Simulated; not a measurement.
Band offsets of GaP less Si at a (110) junction, both in the zinc blende type on the lattice of Si, plain interfaces, from a 4/12 superlattice relaxed at PBE. Every level ran on that geometry; hybrids on coarser meshes.

Values marked by level come from PBE (plane waves to 420 eV, PAW); HSE06 (plane waves to 420 eV, PAW); HSE06 with spin-orbit coupling (plane waves to 420 eV, PAW). Geometries and values that name no level are of the first. Values not marked SOC have no spin–orbit coupling; PBE gaps are too small against experiment. Its k-point mesh 6×5×1, Fermi–Dirac width 0.01 eV. HSE06 ran on meshes of its own (5×4×5, 4×3×1, 4×3×4); its edges and gaps are taken over the mesh and over extra points off it, mostly where PBE has its edges.

| level | valence offset (eV) | conduction offset (eV) | alignment |
|---|---|---|---|
| PBE | -0.28 | +0.65 | type I |
| HSE06 edges, PBE line-up | (withheld) | (withheld) | (withheld) |
| HSE06 | (withheld) | (withheld) | – |
| HSE06+SOC | (withheld) | (withheld) | (withheld) |

Q: Some entries are withheld; supply them.

A: 
- HSE06 edges, PBE line-up, valence offset (eV): -0.38
- HSE06 edges, PBE line-up, conduction offset (eV): +0.72
- HSE06 edges, PBE line-up, alignment: type I
- HSE06, valence offset (eV): -0.37
- HSE06, conduction offset (eV): +0.73
- HSE06+SOC, valence offset (eV): -0.35
- HSE06+SOC, conduction offset (eV): +0.72
- HSE06+SOC, alignment: type I

Against the last row, PBE's valence offset differs by +0.07 eV and its conduction offset by -0.07 eV (PBE less that row).
